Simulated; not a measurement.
**Input and output of a self-consistent single point for MoS2 (R3m, 3 atoms in the cell) (unnamed code)**

Method of the run: PBE, PAW files (plane waves; the unnamed code).

The input file:

Unnamed-code input:
```yaml
crystal:
  lattice:
    - [1.60011100, 0.92382400, 6.51451000]
    - [-1.60011100, 0.92382400, 6.51451000]
    - [0.00000000, -1.84764800, 6.51451000]
  atoms:
    - { symbol: Mo, position_ang: [-0.00000000, 0.00000000, 19.58922277] }
    - { symbol: S, position_ang: [0.00000000, -0.00000000, 8.07024665] }
    - { symbol: S, position_ang: [-0.00000000, -0.00000000, 4.95043478] }
basis:
  ecutwfc: 420.0
kpoints:
  mp_grid: { grid: [9, 9, 9] }
hamiltonian:
  xc: pbe
  pseudopotentials: { paw: { folder: ./paw }, kind: paw }
scf:
  occupations: { method: fermi_dirac, width: 0.01 }
output:
  forces: true
  eigenvalues: true
  stress: true
```

Output (repeated stretches shortened):

```
WARN dft: RAYON_NUM_THREADS=1 ignored (pool sized by the plan → 1); use --threads N
basis.fft_grid_basis auto: the FFT boxes are laid along the combinations [[1, 0, -1], [0, 1, -1], [0, 0, 1]] of the cell's own vectors, 3.200, 3.200 and 6.771 …
Pseudopotentials: kind: paw
Pseudopotential: Mo, paw, valence charge 14
Pseudopotential: S, paw, valence charge 6
Crystal: 3 atoms, lattice volume = 57.779 Å³
Basis set: ecut = 420 eV, 1167 PW (Γ), FFT grids on a1−a3, a2−a3, a3, exchange–correlation on 48×48×96 points (8 copies of the dense FFT grid, shifted against one another)
Bands: 17, of which v1, the nominal top of the filled ones, is band 13 counted from 1 (12 counted from 0)
Symmetry: 6 space group operations
Space group: R3m (ITA 160), of the structure as read, at distance tolerance 3.9e-5 Å
k-points: 85 of 729 (time reversal used)
Initial density: superposition of atomic densities (chi_scale 0.1, normalization cell, long waves kept (reshape's long-wave potential 0.09 eV rms))
Initial wavefunctions: pseudopotential atomic-orbital guess
Eigensolver: davidson
Functional: x = pbe(κ = 0.804, μ = 0.2195149727645171), c = pbe(β = 0.06672455060314922)
SCF iter   1: F=—  HF=-6763.572901 eV  |F-HF|=—  |Δ(HF+E_count)|=         —  Δρ=5.96e-2  dr2=2.60e0  ethr=3.10e-3  ⟨swp⟩=6.6  Hψ=8862  notcnv=0
all-band conjugate gradients solve this SCF's bands
preconditioner: auto → none
SCF iter   2: F=—  HF=-6763.086707 eV  |F-HF|=—  |Δ(HF+E_count)|=   4.86e-1  Δρ=4.17e-2  dr2=2.01e0  ethr=3.10e-3  ⟨swp⟩=3.0  Hψ=3911  notcnv=0
SCF iter   3: F=—  HF=-6763.033439 eV  |F-HF|=—  |Δ(HF+E_count)|=   5.33e-2  Δρ=3.24e-2  dr2=1.62e0  ethr=3.10e-3  ⟨swp⟩=4.0  Hψ=3749  notcnv=0
SCF iter   4: F=—  HF=-6762.838492 eV  |F-HF|=—  |Δ(HF+E_count)|=   1.95e-1  Δρ=1.56e-2  dr2=2.65e-1  ethr=3.10e-3  ⟨swp⟩=2.0  Hψ=2412  notcnv=0
SCF iter   5: F=—  HF=-6762.814702 eV  |F-HF|=—  |Δ(HF+E_count)|=   2.38e-2  Δρ=5.72e-3  dr2=6.78e-2  ethr=1.02e-3  ⟨swp⟩=2.2  Hψ=1973  notcnv=0
SCF iter   6: F=—  HF=-6762.803650 eV  |F-HF|=—  |Δ(HF+E_count)|=   1.11e-2  Δρ=1.10e-3  dr2=1.37e-3  ethr=2.61e-4  ⟨swp⟩=2.1  Hψ=2188  notcnv=0
SCF iter   7: F=—  HF=-6762.803286 eV  |F-HF|=—  |Δ(HF+E_count)|=   3.64e-4  Δρ=2.39e-4  dr2=4.36e-5  ethr=5.27e-6  ⟨swp⟩=2.2  Hψ=2627  notcnv=0
SCF iter   8: F=—  HF=-6762.803289 eV  |F-HF|=—  |Δ(HF+E_count)|=   2.99e-6  Δρ=5.77e-5  dr2=1.17e-6  ethr=1.68e-7  ⟨swp⟩=2.5  Hψ=2496  notcnv=0
SCF iter   9: F=—  HF=-6762.803289 eV  |F-HF|=—  |Δ(HF+E_count)|=   1.58e-7  Δρ=1.54e-5  dr2=1.01e-7  ethr=4.50e-9  ⟨swp⟩=2.8  Hψ=2843  notcnv=0
SCF iter  10: F=-6762.803289 eV  HF=-6762.803289 eV  |F-HF|=7.85e-9  |Δ(HF+E_count)|=   7.92e-9  Δρ=3.18e-6  dr2=9.95e-9  ethr=3.85e-10  ⟨swp⟩=6.6  Hψ=7017  notcnv=0
SCF 1 converged in 10 iterations: F = -6762.803289 eV  dr2 = 9.95e-9
SCF converged after 10 iterations
Free energy (F): -6762.803289 eV
Harris-Foulkes:  -6762.803289 eV  (|F-HF|=7.85e-9)
Internal energy: -6762.803289 eV  (E = F + TS)
E sigma→0 (E₀):  -6762.803289 eV
Fermi energy:    10.113848 eV
--- Per-component energies (eV) ---
  E_band       = -185.988653
  E_kinetic    = 632.667500
  E_local      = -2212.657294  (includes V_loc(G=0)·N_el)
  E_nonlocal   = 216.785698
  E_hartree    = 870.252832
  E_xc         = -353.843918
  E_vxc        = -384.910445  (∫ρ·V_xc dr)
  E_paw        = -4428.503377  (= ΣΔE_a)
  E_vpaw       = -178.378632  (= ΣTr[D̂ρ^β])
  E_aug_tail   = 0.000046  (compensation charges beyond the density's cutoff)
  E_ewald      = -1487.504776
  E_smearing   = -0.000000  (= −TS)
  E_closure    = -0.000000  (closes the sum)
  Σ components = -6762.803289   (vs F -6762.803289, Δ=0.00e0)
--- Forces (eV/Å), atoms counted from 1 ---
  atom   1  Mo    -0.00000000     0.00000000    -1.44731622
  atom   2  S      0.00000000    -0.00000000     0.68411382
  atom   3  S     -0.00000000    -0.00000000     0.76318557
  max |Σ_I F_I| component: 1.68e-5 eV/Å
--- Stress (GPa, compression-positive) ---
       -0.878050       0.000000       0.000000
        0.000000      -0.878050      -0.000000
        0.000000      -0.000000       0.330774
  P = ⅓ Tr σ = -0.4751 GPa (-4.751 kbar)
  The stress holds the Pulay correction. Without it, at fixed plane waves, as pw.x and ABINIT print it: P = -0.5014 GPa
--- Band table (eV; the first three rows and the last of 85) ---
  k-point 0: bands = ["-51.8294", "-25.9520", "-25.7637", "-25.7637", "-5.0452", "-3.5694", "3.1795", "6.3925", "6.3925", "7.5515", "7.5515", "8.1081", "8.8431", "11.6915", "11.6915", "12.1209", "12.1209"]
  k-point 1: bands = ["-51.8254", "-25.9439", "-25.8057", "-25.7733", "-4.8676", "-3.5055", "3.3864", "6.0114", "6.5575", "6.9018", "7.3009", "8.3374", "8.8617", "11.4061", "11.7768", "11.7878", "12.1411"]
  k-point 2: bands = ["-51.8151", "-25.9237", "-25.9104", "-25.7975", "-4.3855", "-3.3316", "3.8247", "5.2912", "5.9583", "6.6179", "7.1736", "8.1046", "8.5200", "10.9525", "11.4810", "12.0678", "12.6241"]
  k-point 84: bands = ["-51.8254", "-25.9439", "-25.8057", "-25.7733", "-4.7452", "-3.7054", "3.9945", "5.9656", "6.2713", "6.5491", "7.3167", "7.7167", "9.3392", "11.4780", "11.7196", "11.8969", "12.1827"]
```

The run converged in 10 iterations.

The starting cell comes from a database of computed structures (which also holds hypothetical and non-ambient phases and stackings), without a prior relaxation at this level. Its lattice was rescaled by up to half a per cent. One atom was moved a little off its site on purpose. Forces in this geometry exceed 1 eV/Å. The unnamed code's pressure includes its estimate of the finite-basis (Pulay) stress.
